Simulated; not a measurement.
**Worked example: self-consistent single point of SbPt (P6_3/mmc, 4 atoms in the cell) in the unnamed code**

Level of theory: LDA (PW92), PAW files made with PBE (plane waves; the unnamed code).

Input:

Unnamed-code input:
```yaml
# SbPt
crystal:
  lattice:
    - [4.107677, 0.000000, 0.000000]
    - [-2.053838, 3.557352, 0.000000]
    - [0.000000, 0.000000, 5.446695]
  atoms:
    - { symbol: Sb, position: [0.666667, 0.333333, 0.750000] }
    - { symbol: Sb, position: [0.333333, 0.666667, 0.250000] }
    - { symbol: Pt, position: [0.000000, 0.000000, 0.500000] }
    - { symbol: Pt, position: [0.000000, 0.000000, 0.000000] }
kpoints:
  mp_grid:
    grid: [8, 8, 5]
hamiltonian:
  xc: lda
  pseudopotentials:
    paw: { folder: ./paw }
    kind: paw
scf:
  occupations:
    method: fermi_dirac
    width: 0.0073 Ry
output:
  forces: true
  eigenvalues: true
  stress: true
```

Output (repeated stretches shortened):

```
WARN the atoms were moved onto the symmetric positions of the space group found under crystal.symmetry.tolerance 1.0e-5 (fractional …
WARN basis.ecutwfc = 420 eV, the default
Pseudopotentials: kind: paw
Pseudopotential: Sb, paw, valence charge 15
Pseudopotential: Pt, paw, valence charge 18
Crystal: 4 atoms, lattice volume = 79.590 Å³
Basis set: ecut = 420 eV, 1555 PW (Γ)
Bands: 40, of which v1, the nominal top of the filled ones, is band 33 counted from 1 (32 counted from 0)
Symmetry: 24 space group operations
Space group: P63/mmc (ITA 194), of the structure as read, at distance tolerance 4.3e-5 Å
k-points: 30 of 320
PAW frozen core: Sb, regenerated for the run's functional, and the local potential with it
PAW frozen core: Pt, regenerated for the run's functional, and the local potential with it
Initial density: superposition of atomic densities (chi_scale 0.1, normalization cell, long waves kept (reshape's long-wave potential 0.00 eV rms))
Initial wavefunctions: pseudopotential atomic-orbital guess
Eigensolver: davidson
Functional: x = slater, c = lda
SCF iter   1: F=—  HF=-37167.359579 eV  |F-HF|=—  |Δ(HF+E_count)|=         —  Δρ=7.96e-2  dr2=6.15e0  ethr=3.10e-3  ⟨swp⟩=6.6  Hψ=4782  notcnv=0  defer=1
all-band conjugate gradients solve this SCF's bands
preconditioner: auto → Kerker (q_TF=auto, 2.644 Å⁻¹)
SCF iter   2: F=—  HF=-37166.261638 eV  |F-HF|=—  |Δ(HF+E_count)|=    1.10e0  Δρ=3.73e-2  dr2=1.35e0  ethr=3.10e-3  ⟨swp⟩=2.0  Hψ=1926  notcnv=0  defer=12
SCF iter   3: F=—  HF=-37165.983561 eV  |F-HF|=—  |Δ(HF+E_count)|=   2.78e-1  Δρ=5.67e-3  dr2=1.97e-2  ethr=2.05e-3  ⟨swp⟩=2.0  Hψ=1731  notcnv=0  defer=12
SCF iter   4: F=—  HF=-37165.981174 eV  |F-HF|=—  |Δ(HF+E_count)|=   2.39e-3  Δρ=9.35e-4  dr2=1.07e-3  ethr=2.99e-5  ⟨swp⟩=2.8  Hψ=2397  notcnv=0  defer=12
SCF iter   5: F=—  HF=-37165.981038 eV  |F-HF|=—  |Δ(HF+E_count)|=   1.36e-4  Δρ=3.57e-4  dr2=1.86e-4  ethr=1.62e-6  ⟨swp⟩=2.2  Hψ=1703  notcnv=0  defer=12
SCF iter   6: F=—  HF=-37165.981006 eV  |F-HF|=—  |Δ(HF+E_count)|=   3.26e-5  Δρ=9.63e-5  dr2=9.00e-6  ethr=2.81e-7  ⟨swp⟩=2.0  Hψ=1891  notcnv=0  defer=12
SCF iter   7: F=—  HF=-37165.981003 eV  |F-HF|=—  |Δ(HF+E_count)|=   2.86e-6  Δρ=3.29e-5  dr2=9.72e-7  ethr=1.36e-8  ⟨swp⟩=2.0  Hψ=1729  notcnv=0  defer=12
SCF iter   8: F=-37165.981003 eV  HF=-37165.981003 eV  |F-HF|=5.28e-8  |Δ(HF+E_count)|=   1.76e-7  Δρ=7.58e-6  dr2=7.90e-8  ethr=1.52e-10  ⟨swp⟩=6.0  Hψ=5641  notcnv=0
SCF 1 converged in 8 iterations: F = -37165.981003 eV  dr2 = 7.90e-8
SCF converged after 8 iterations
Free energy (F): -37165.981003 eV
Harris-Foulkes:  -37165.981003 eV  (|F-HF|=5.28e-8)
Internal energy: -37165.910360 eV  (E = F + TS)
E sigma→0 (E₀):  -37165.945681 eV
Entropy (-TS):   -0.070642 eV (-17.661 meV/atom)
Fermi energy:    16.999764 eV
--- Per-component energies (eV) ---
  E_band       = -645.879375
  E_kinetic    = 1532.842300
  E_local      = -6531.322005  (includes V_loc(G=0)·N_el)
  E_nonlocal   = 1212.402871
  E_hartree    = 2621.915689
  E_xc         = -663.216937
  E_vxc        = -730.214313  (∫ρ·V_xc dr)
  E_paw        = -27208.104958  (= ΣΔE_a)
  E_vpaw       = -1373.417989  (= ΣTr[D̂ρ^β])
  E_aug_tail   = 0.002250  (compensation charges beyond the density's cutoff)
  E_ewald      = -8132.475008
  E_core_change = 2.045438  (= ΣΔE_core)
  E_smearing   = -0.070642  (= −TS)
  E_closure    = 0.000000  (closes the sum)
  Σ components = -37165.981003   (vs F -37165.981003, Δ=0.00e0)
--- Forces (eV/Å), atoms counted from 1 ---
  atom   1  Sb     0.00000000     0.00000000     0.00000000
   [... zero for the other atoms too ...]
  max |Σ_I F_I| component: 1.16e-18 eV/Å
--- Stress (GPa, compression-positive) ---
        2.559072      -0.000000       0.000000
       -0.000000       2.559072       0.000000
        0.000000       0.000000       2.020840
  P = ⅓ Tr σ = 2.3797 GPa (23.797 kbar)
  The stress holds the Pulay correction. Without it, at fixed plane waves, as pw.x and ABINIT print it: P = 2.3378 GPa
--- Band table (eV; the first three rows and the last of 30) ---
  k-point 0: bands = ["-82.0533", "-82.0386", "-36.3485", "-36.1169", "-36.1169", "-36.0865", "-36.0865", "-36.0370", "-12.4225", "-12.4225", "-12.4117", "-12.4117", "-12.4043", "-12.4043", "-12.3921", "-12.3866", "-12.3810", "-12.3810", "3.8445", [...]
  k-point 1: bands = ["-82.0519", "-82.0400", "-36.3192", "-36.1140", "-36.1140", "-36.0894", "-36.0894", "-36.0672", "-12.4202", "-12.4202", "-12.4119", "-12.4119", "-12.4033", "-12.4033", "-12.3915", "-12.3871", "-12.3840", "-12.3840", "4.0596", [...]
  k-point 2: bands = ["-82.0482", "-82.0437", "-36.2421", "-36.1459", "-36.1064", "-36.1064", "-36.0970", "-36.0970", "-12.4156", "-12.4156", "-12.4129", "-12.4129", "-12.3994", "-12.3994", "-12.3916", "-12.3916", "-12.3900", "-12.3883", "4.6876", [...]
  k-point 29: bands = ["-82.0482", "-82.0436", "-36.2418", "-36.1457", "-36.1085", "-36.1078", "-36.0989", "-36.0984", "-12.4130", "-12.4095", "-12.4094", "-12.4068", "-12.4038", "-12.4025", "-12.3993", "-12.3942", "-12.3775", "-12.3773", "6.5868", [...]
```

The run converged in 8 iterations.

The starting cell comes from a database of computed structures (which also holds hypothetical and non-ambient phases and stackings), without a prior relaxation at this level. Its lattice was rescaled by a random factor within 2.5 % of one. Spin-orbit coupling is off. Spin polarisation is off. The unnamed code's pressure includes its estimate of the finite-basis (Pulay) stress.
